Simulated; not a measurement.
**Thickness series in LiF**

The parent structure is LiF in the rock salt structure (space group Fm-3m, No. 225; a = 4.0679 Å). Axes: x, y, z lie along the cube axes.

Free-standing slabs (2 atom(s) a layer) normal to the z axis with 15 Å of vacuum; in-plane cell held at bulk.

Level of theory: Kohn–Sham DFT with the PBE functional, run with PAW and 420 eV plane waves, without spin-orbit coupling.

Notes on the quantities. excess energy per area of both faces: slab less bulk energy over the cell's area: twice a surface energy. smallest direct gap: in the slabs, states at the faces or in the vacuum set it, so it does not tend to the bulk's gap with thickness.

```csv
case,smallest direct gap,thickness between the outermost nuclei,excess energy per area of both faces
base,8.83 eV,–,–
1 layer,[?],–,–
2 layers,6.86 eV,2.08 Å,[?]
3 layers,6.90 eV,4.11 Å,0.59 J/m²
4 layers,6.94 eV,6.15 Å,0.59 J/m²
5 layers,6.95 eV,8.18 Å,0.59 J/m²
6 layers,6.95 eV,10.21 Å,0.59 J/m²
7 layers,6.96 eV,12.25 Å,0.59 J/m²
```

### Question
What belongs in the blanks?

### Answer

- 1 layer, smallest direct gap: 6.38 eV
- 2 layers, excess energy per area of both faces: 0.58 J/m²

The excess energy carries the mismatch between the slab's and the bulk's meshes. Stability against distortions was not tested.
